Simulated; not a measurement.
## Worked example: self-consistent single point of SiO2 (P3_121, 9 atoms in the cell) in the unnamed code

Computed with HSE06, PAW files made with PBE (plane waves; the unnamed code).

The input file:

Unnamed-code input:
```yaml
# SiO2
crystal:
  lattice:
    - [4.902683, 0.000000, 0.000000]
    - [-2.451341, 4.245848, 0.000000]
    - [0.000000, 0.000000, 5.417722]
  atoms:
    - { symbol: Si, position: [0.531090, 0.531090, 0.000000] }
    - { symbol: Si, position: [0.468910, 0.000000, 0.333333] }
    - { symbol: Si, position: [0.000000, 0.468910, 0.666667] }
    - { symbol: O, position: [0.269220, 0.413390, 0.784890] }
    - { symbol: O, position: [0.586610, 0.855830, 0.118223] }
    - { symbol: O, position: [0.144170, 0.730780, 0.451557] }
    - { symbol: O, position: [0.413390, 0.269220, 0.215110] }
    - { symbol: O, position: [0.855830, 0.586610, 0.881777] }
    - { symbol: O, position: [0.730780, 0.144170, 0.548443] }
basis:
  ecutwfc: 420.0 eV
kpoints:
  mp_grid: { grid: [4, 4, 3] }
hamiltonian:
  xc: hse06
  pseudopotentials: { paw: { folder: ./paw }, kind: paw }
scf:
  occupations: { method: fixed }
output:
  forces: true
  eigenvalues: true
  stress: true
```

Output (repeated stretches shortened):

```
WARN the atoms were moved onto the symmetric positions of the space group found under crystal.symmetry.tolerance 1.0e-5 (fractional …
WARN output.stress: scf.convergence.dr2_threshold = 1e-7 eV (the SCF's general default) is looser than the 9e-10 eV advised for a printed stress (1e-10 eV for …
WARN output.stress: scf.exx.energy_threshold = 1e-6 eV is looser than the 9e-8 eV advised for a stress under a hybrid functional (1e-8 eV for each atom of the …
WARN dft: RAYON_NUM_THREADS=1 ignored (pool sized by the plan → 1); use --threads N
Pseudopotentials: kind: paw
Pseudopotential: Si, paw, valence charge 4
Pseudopotential: O, paw, valence charge 6
davidson cushion auto → on  (no smearing: the cushion is to keep the highest requested band from converging to the state above it …
Crystal: 9 atoms, lattice volume = 112.776 Å³
Basis set: ecut = 420 eV, 2197 PW (Γ), exchange–correlation on 72×72×80 points (8 copies of the dense FFT grid, shifted against one another)
Bands: 33, of which v1, the nominal top of the filled ones, is band 24 counted from 1 (23 counted from 0)
Symmetry: 6 space group operations
Space group: P3121 (ITA 152), of the structure as read, at distance tolerance 4.8e-5 Å
k-points: 9 of 48 (time reversal used)
PAW frozen core: Si, regenerated for the run's functional, and the local potential with it
PAW frozen core: O, regenerated for the run's functional, and the local potential with it
Initial density: superposition of atomic densities (chi_scale 0.1, normalization cell, long waves kept (reshape's long-wave potential 0.01 eV rms))
Initial wavefunctions: pseudopotential atomic-orbital guess
Eigensolver: davidson
Functional: x = pbe(κ = 0.804, μ = 0.2195149727645171), c = pbe(β = 0.06672455060314922), warm-up for x = pbe(κ = 0.804, μ = 0.2195149727645171) + 0.25 (exact − pbe) at short range (hse, ω = 0.20786987370883472 Å⁻¹), c = pbe(β = [...]
   [... inner SCF lines left out ...]
SCF 1 stopped early in 5 iterations: F = -5322.159820 eV  dr2 = 1.33e-3
Functional: x = pbe(κ = 0.804, μ = 0.2195149727645171) + 0.25 (exact − pbe) at short range (hse, ω = 0.20786987370883472 Å⁻¹), c = pbe(β = 0.06672455060314922); HSE06 as pw.x's `hse` composes it (authors' and Libxc's form: `xc: wpbeh`)
Exchange kernel: α = 0.2500, screened, ω = 0.2079 Å⁻¹, Wigner–Seitz truncation, v(0) = 1041.4643 eV·Å³, q-mesh 4×4×3, nearest image of the exchange supercell L = 16.25 Å, pair-density grid 24×24×27, without the augmentation charges, whose exchange [...]
SCF 2 stopped early in 6 iterations: F = -5323.265122 eV  dr2 = 5.89e-7
hybrid outer 1: dexx = +1.599e-2 eV, tail = 2.75e-5 eV
Exchange kernel: α = 0.2500, screened, ω = 0.2079 Å⁻¹, Wigner–Seitz truncation, v(0) = 1041.4643 eV·Å³, q-mesh 4×4×3, nearest image of the exchange supercell L = 16.25 Å, pair-density grid 24×24×27, without the augmentation charges, whose exchange [...]
SCF 3 converged in 5 iterations: F = -5323.265321 eV  dr2 = 8.33e-10
hybrid outer 2: dexx = +2.588e-7 eV, tail = 8.77e-9 eV, Δε = 7.71e-4 eV (about 1.60e-5 eV left of the loop's levels), ΔF = 1.87e-3 eV/Å (tail 2.29e-4)
hybrid SCF converged: 2 outer / 11 inner (+5 warm-up), last move |dexx| = 2.59e-7 eV, tail = 8.77e-9 eV
Stability not checked (fock_operator)
Free energy (F): -5323.265321 eV
Frozen-core exchange: fock
Harris-Foulkes:  -5323.265321 eV  (|F-HF|=4.04e-10)
Internal energy: -5323.265321 eV  (E = F + TS)
E sigma→0 (E₀):  -5323.265321 eV
Fermi energy:    1.171987 eV
--- Per-component energies (eV) ---
  E_band       = -292.656987
  E_kinetic    = 1176.391885
  E_local      = -2925.572177  (includes V_loc(G=0)·N_el)
  E_nonlocal   = 372.314805
  E_hartree    = 1074.609143
  E_xc         = -486.122241
  E_vxc        = -557.645154  (∫ρ·V_xc dr)
  E_exx        = -138.491967  (= α·E_x^exact, valence–valence)
  E_paw        = -2499.932383  (= ΣΔE_a)
  E_vpaw       = -230.385654  (= ΣTr[D̂ρ^β])
  E_aug_tail   = 0.004950  (compensation charges beyond the density's cutoff)
  E_ewald      = -1896.130032
  E_core_change = -0.337308  (= ΣΔE_core)
  E_smearing   = -0.000000  (= −TS)
  E_closure    = 0.000004  (closes the sum)
  Σ components = -5323.265321   (vs F -5323.265321, Δ=0.00e0)
--- Forces (eV/Å), atoms counted from 1 ---
  atom   1  Si    -0.00493244    -0.00854323     0.00000000
  atom   2  Si     0.00986487    -0.00000000    -0.00000000
  atom   3  Si    -0.00493244     0.00854323     0.00000000
  atom   4  O      0.00399465    -0.03067848    -0.01595131
  atom   5  O      0.02457102     0.01879871    -0.01595131
  atom   6  O     -0.02856567     0.01187977    -0.01595131
  atom   7  O     -0.02856567    -0.01187977     0.01595131
  atom   8  O      0.00399465     0.03067848     0.01595131
  atom   9  O      0.02457102    -0.01879871     0.01595131
  max |Σ_I F_I| component: 8.67e-17 eV/Å
--- Stress (GPa, compression-positive) ---
        1.871497       0.000000       0.000000
        0.000000       1.871497       0.000000
        0.000000       0.000000       1.545962
  P = ⅓ Tr σ = 1.7630 GPa (17.630 kbar)
  The stress holds the Pulay correction. Without it, at fixed plane waves, as pw.x and ABINIT print it: P = 1.5270 GPa
--- Band table (eV; the first three rows and the last of 9) ---
  k-point 0: bands = ["-19.7832", "-18.1802", "-18.1802", "-17.4930", "-17.4696", "-17.4696", "-7.4058", "-7.4058", "-4.4650", "-4.3632", "-4.2257", "-4.2257", "-1.9244", "-1.9244", "-1.6764", "-1.3974", "-0.3202", "-0.3202", "-0.2974", "0.1298", [...]
  k-point 1: bands = ["-19.5576", "-18.9510", "-17.6088", "-17.4919", "-17.4862", "-17.4501", "-8.4175", "-5.9511", "-4.8558", "-4.5841", "-4.5155", "-3.6908", "-1.9138", "-1.6578", "-1.5444", "-1.0642", "-0.7681", "-0.6120", "-0.4812", "-0.3786", [...]
  k-point 2: bands = ["-19.5940", "-18.3888", "-18.1529", "-17.5488", "-17.5041", "-17.4779", "-7.4876", "-7.0034", "-4.5321", "-4.4870", "-4.3435", "-3.8916", "-2.1263", "-1.7918", "-1.6195", "-1.1107", "-0.8825", "-0.4268", "-0.3669", "0.0419", [...]
  k-point 8: bands = ["-19.2068", "-18.7533", "-18.1939", "-17.5747", "-17.5452", "-17.5025", "-7.4418", "-6.3114", "-5.4821", "-4.3247", "-4.0075", "-3.8555", "-2.1916", "-1.9213", "-1.5443", "-1.1467", "-0.8531", "-0.6562", "-0.1741", "0.0138", [...]
```

The run converged, with 16 iterations in all over 3 SCF loops.

The starting cell comes from a database of computed structures (which also holds hypothetical and non-ambient phases and stackings), without a prior relaxation at this level. Its lattice was rescaled by a random factor within 2.5 % of one. The unnamed code's pressure includes its estimate of the finite-basis (Pulay) stress.

Cost on one core of a shared machine: roughly 50 s.
